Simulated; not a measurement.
Consider a 32-atom cell of (Ga,Zn)(As,Se) started in the zinc blende structure, site fractions Ga 0.500, Zn 0.500, As 0.500, Se 0.500, short-range order 0.00 among the nearest mixed sites of the first mixed sublattice (0 is random, a negative value favours unlike neighbours), space group P1 at the end. Its start:

```xyz
32
Lattice="-5.7544 5.7565 5.7560 5.7552 -5.7563 5.7566 5.7559 5.7578 -5.7558" Properties=species:S:1:pos:R:3 pbc="T T T"
Zn     5.8729     2.8937    -2.8718
Ga     5.7055     0.0135    -0.0279
Zn     5.7953    -2.9719     2.8432
Ga     2.9287     5.7902    -2.8128
Zn     0.0168    -0.0143    -0.0695
Zn     2.9707     2.9428     0.0662
Ga     2.8039    -0.0322     3.0254
Ga     5.6559     3.0196     2.9429
Zn     2.9114    -2.7809     5.6740
Ga    -0.0094     5.8107     0.1011
Ga    -0.1392     2.8893     2.8336
Zn     2.9624     5.7828     2.7532
Zn     0.0608    -0.0510     5.8081
Ga     2.8401     2.7247     5.8335
Zn    -2.9309     5.7031     2.7988
Ga    -3.0099     2.7945     5.6301
As     1.4043    -1.4607     4.3328
Se     7.1962     1.3626     1.4081
Se     1.4482     4.3084    -1.4699
As    -1.3796     1.4217     4.3552
Se     1.4562     1.4481     1.4235
As     4.3394     4.3306     1.4288
As     4.3313     1.4456     4.2936
As    -4.3055     4.3628     4.3173
As    -1.4563     4.3193     1.4066
As     1.4625     7.2065     1.4677
Se     1.4449     4.3452     4.3386
Se     4.3230    -4.3170     4.3371
As     1.4247     1.4249     7.2236
Se     4.2888     4.3411    -4.3229
Se     4.3175     1.4417    -1.4201
Se     4.3490    -1.4000     1.4330
```

The mixing enthalpy is taken against the end members in the zinc blende type, relaxed in the same cell and mesh.

The numbers are results of PBE (plane waves to 420 eV, PAW), not measurements. Scalar-relativistic, without spin–orbit coupling; PBE gaps are too small against experiment. Its k-point mesh 3×3×3, Fermi–Dirac width 0.01 eV.

```csv
end member,weight,volume per atom (Å³),PBE gap (eV)
GaAs,0.500,23.70,0.16
ZnSe,0.500,23.56,1.15
```

**Question.** Predict the alloy's volume, bond lengths, mixing enthalpy and gap.

**Answer.** The volume per atom is 23.99 Å³ and the As–Zn bonds (within 1.22 times the sum of covalent radii) is 2.438 Å on average, from 2.388 to 2.515 (16). The Se–Zn bonds (within 1.22 times the sum of covalent radii) comes out as 2.560 Å on average, from 2.463 to 2.707 (16) and the Ga–Se bonds (within 1.22 times the sum of covalent radii) is 2.552 Å on average, from 2.446 to 2.679 (16). The As–Ga bonds (within 1.22 times the sum of covalent radii) comes out as 2.454 Å on average, from 2.390 to 2.519 (16). The mixing enthalpy per site of the first mixed sublattice is 168 meV, the departure of the mean lattice parameter from Vegard's line comes out as +0.5 % and the PBE gap over the mesh and listed points off it is 0.11 eV. The gap bowing from this cell (PBE) comes out as 2.2 eV.
